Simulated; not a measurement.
Starting geometry of a relaxation of a model of amorphous Si₂₄O₅₁Lu₂, as a machine-learned potential (CHGNet) left it. It is a model cell: composition and starting density were chosen by hand, and all elements were melted together.

```
Lu2O51Si24
1.0
   10.50166     0.00000     0.00000
    0.00000    10.50166     0.00000
    0.00000     0.00000    10.50166
Si O Lu
24 51 2
Direct
  0.46675   0.80026   0.78384
  0.01591   0.61998   0.04795
  0.98408   0.20947   0.48419
  0.55045   0.53202   0.81708
  0.20849   0.51752   0.24818
  0.63454   0.17115   0.02338
  0.49324   0.51197   0.26789
  0.08551   0.11504   0.98829
  0.96898   0.85629   0.88315
  0.74338   0.46707   0.62281
  0.29705   0.03942   0.82615
  0.40549   0.28727   0.88525
  0.02514   0.45981   0.64883
  0.55814   0.21871   0.29297
  0.59888   0.90644   0.55264
  0.72744   0.65845   0.16499
  0.01827   0.28494   0.20645
  0.70739   0.17419   0.55283
  0.79703   0.70313   0.45457
  0.19233   0.00289   0.56201
  0.40338   0.98934   0.36276
  0.68089   0.87303   0.97063
  0.03730   0.75885   0.60016
  0.13036   0.37628   0.89346
  0.19031   0.02914   0.71398
  0.16283   0.84376   0.54829
  0.87762   0.46020   0.71427
  0.04060   0.49375   0.95304
  0.91149   0.35729   0.12653
  0.32709   0.86978   0.30604
  0.64385   0.04339   0.61844
  0.82189   0.84600   0.91793
  0.14479   0.37434   0.23753
  0.48916   0.61088   0.38566
  0.11528   0.61288   0.16224
  0.48972   0.22812   0.99923
  0.86086   0.61097   0.08527
  0.27278   0.34988   0.94574
  0.13658   0.41138   0.74429
  0.47904   0.83029   0.62826
  0.66049   0.77639   0.09028
  0.95416   0.23079   0.33666
  0.50556   0.36237   0.30947
  0.77635   0.71080   0.30254
  0.04509   0.74646   0.96347
  0.06682   0.60770   0.62261
  0.99054   0.82813   0.73098
  0.02241   0.35240   0.53781
  0.62449   0.54399   0.18391
  0.78796   0.55173   0.49839
  0.60081   0.83784   0.84457
  0.70860   0.79886   0.53916
  0.36024   0.89808   0.83935
  0.54130   0.93026   0.41208
  0.69311   0.31987   0.61144
  0.35551   0.51994   0.18883
  0.38181   0.16477   0.78895
  0.46898   0.40034   0.80304
  0.06810   0.15141   0.13616
  0.93824   0.76278   0.48292
  0.62959   0.55078   0.68269
  0.09056   0.09794   0.49847
  0.86041   0.14982   0.55614
  0.32922   0.03068   0.49764
  0.73516   0.23993   0.93169
  0.23252   0.07136   0.96333
  0.64384   0.01580   0.01141
  0.65649   0.52429   0.92622
  0.21237   0.58112   0.38778
  0.43696   0.11851   0.28381
  0.64634   0.18233   0.41384
  0.04634   0.24518   0.90646
  0.65462   0.20240   0.17388
  0.00358   0.99897   0.92896
  0.44330   0.64991   0.81499
  0.81990   0.41093   0.96043
  0.33818   0.72025   0.43930
```

Computed with PBE, scalar-relativistic without spin-orbit coupling (plane waves to 420 eV, PAW). Sampling: the zone centre alone; Fermi-Dirac width 0.02 eV; no spin polarisation. The cell may change its volume, not its shape.

Neighbours within Si-Si 2.60 Å, Si-O 1.90 Å, Si-Lu 3.28 Å, O-O 1.58 Å, O-Lu 2.78 Å, Lu-Lu 4.11 Å count as bonded. Two cations that share two anions don't count as bonded, nor two that share one unless they lie closer than Si-Si 2.38 Å, Si-Lu 3.19 Å, Lu-Lu 4.00 Å.

Question: What does the relaxation do?

Answer: The energy falls by 1 meV/atom in 8 steps, and the largest force component goes from 0.47 to 0.012 eV/Å. The run converged. The volume changes by -0.4 %, to 1154.1 Å³ (the energy change holds a step of up to some meV/atom where a fresh plane-wave basis is taken at the new cell). Stress components of up to 3.1 GPa stay. Mean coordination at one set of cut-offs (metal atoms count anions alone where O, N, F or Cl are present): Si 4.04 to 4.04, O 2.10 to 2.10, Lu 5.50 to 5.50. Si isn't taken as a metal here: its mean lies above 4 because one short Si-Lu contact is counted, not because of extra oxygen.

Question: How do the atoms move (Å, apart from the cell's own change and a common shift)?

Answer: 
```
atom     dx     dy     dz
----  -----  -----  -----
O43    0.12   0.01   0.12
O71    0.09  -0.09  -0.02
O56    0.03  -0.12   0.03
O30   -0.01   0.07  -0.07
O67   -0.08  -0.01   0.05
Lu77   0.00   0.06  -0.07
O35    0.06  -0.04  -0.05
Si14   0.07   0.01   0.02
Lu76   0.03  -0.05  -0.05
O65   -0.01  -0.07  -0.03
O63    0.04  -0.02   0.06
O73    0.04   0.05  -0.01
O59   -0.06   0.01  -0.02
O28    0.00   0.03  -0.05
O52   -0.04  -0.04   0.01
O72   -0.03   0.06  -0.01
O70    0.05   0.04   0.01
O45   -0.01   0.05   0.04
O74   -0.02   0.04  -0.04
O33   -0.03  -0.03   0.04
O42   -0.05  -0.02   0.01
O32   -0.01   0.03   0.04
O66   -0.02   0.05   0.00
Si7    0.04  -0.02   0.03
O36   -0.01   0.04   0.04
Si8   -0.03   0.04  -0.02
Si18   0.03  -0.04   0.01
Si17  -0.05   0.00   0.01
O29   -0.02   0.04   0.02
Si24   0.01   0.03  -0.03
Si5    0.01  -0.05   0.00
O53   -0.03  -0.02   0.03
O39    0.01   0.00  -0.04
O57    0.03  -0.02   0.03
O61   -0.01  -0.03  -0.03
O34    0.03   0.03  -0.02
O40   -0.03   0.01   0.03
Si22  -0.02   0.01   0.03
O54   -0.02  -0.03   0.00
O48   -0.01   0.01  -0.03
Si21   0.01   0.03  -0.02
O60   -0.03   0.02   0.01
O55   -0.01  -0.02  -0.03
O50    0.03  -0.02  -0.01
Si9   -0.02   0.02   0.02
O47   -0.02  -0.01   0.02
O31    0.01  -0.03   0.00
Si10   0.00  -0.02  -0.02
O62    0.02   0.01  -0.02
O41   -0.02   0.00   0.02
O37    0.01   0.03  -0.01
Si23  -0.02   0.01   0.01
Si15  -0.02  -0.02   0.01
Si1   -0.01   0.01   0.03
O68    0.02  -0.01  -0.02
Si13  -0.01   0.01  -0.02
O27   -0.01  -0.02   0.00
O49    0.01  -0.02  -0.01
O69    0.01   0.00  -0.02
Si19  -0.02  -0.01   0.00
O26   -0.01   0.00   0.02
O25    0.01   0.02   0.00
O38   -0.01   0.02  -0.01
O51    0.00   0.01   0.01
Si11  -0.01   0.00   0.02
Si4    0.01  -0.01  -0.01
Si6   -0.02   0.00   0.01
Si12  -0.01   0.00   0.02
Si2    0.01   0.01   0.00
O64    0.01  -0.01   0.00
Si16   0.01  -0.01  -0.01
O46   -0.01   0.01  -0.01
O75    0.00   0.00  -0.01
O44    0.01  -0.01   0.00
O58    0.00  -0.01   0.01
Si20   0.01   0.01   0.00
Si3    0.00   0.00   0.00
```
